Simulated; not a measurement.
Consider ZrN in the rock salt structure (space group Fm-3m, No. 225; a = 4.586 Å; relaxed with 0.1 eV smearing). Axes: x, y, z lie along the cube axes.

Level of theory: plane-wave PAW DFT at the r2SCAN level (unnamed code 500 eV), without spin-orbit coupling.

A first run, uniaxial strain ε_zz = −2.21 %, gives secant values C11 ≈ 630 GPa and C12 ≈ 120 GPa from its stress. A second run applies biaxial strain −1.04 %, plane normal [001], relaxed out of plane.

Q: What does linear elasticity predict for −ε⊥/ε∥ in the second run, and what does the run give?

A: Linear elasticity: 2 C12/C11 = 0.38. The run gives 0.43; any difference comes from nonlinear terms at these strains and numerical noise.

Stability against distortions was not tested. The final runs are not spin-polarised.
